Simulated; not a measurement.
Candidates (primitive cells; geometry: cell and atoms relaxed with r2SCAN):
A. monolayer SnSe2 (1T, CdI2 type), a = b = 3.835 Å, c = 19.100 Å, α = β = 90.00°, γ = 120.00°
B. monolayer SnO (litharge type), a = 3.7726 Å, b = 3.7726 Å, c = 18.2254 Å, α = 90.00°, β = 90.00°, γ = 90.00°
C. monolayer SnSe (hypothetical, litharge type), a = 5.0941 Å, b = 5.0941 Å, c = 18.7963 Å, α = 90.00°, β = 90.00°, γ = 90.00°

**Question.** Put the candidates in order of electron conductivity mass, lowest first, for r2SCAN, rigid bands.

**Answer.** A (0.33 mₑ), B (1.06 mₑ), C (1.51 mₑ)

Masses are for dilute carriers at 300 K, harmonic means over directions unless an axis is named. Spin-orbit coupling is left out.

All three are model free-standing layers. The SnSe layer is hypothetical: it takes the square litharge structure of SnO, not the puckered layers of real SnSe.
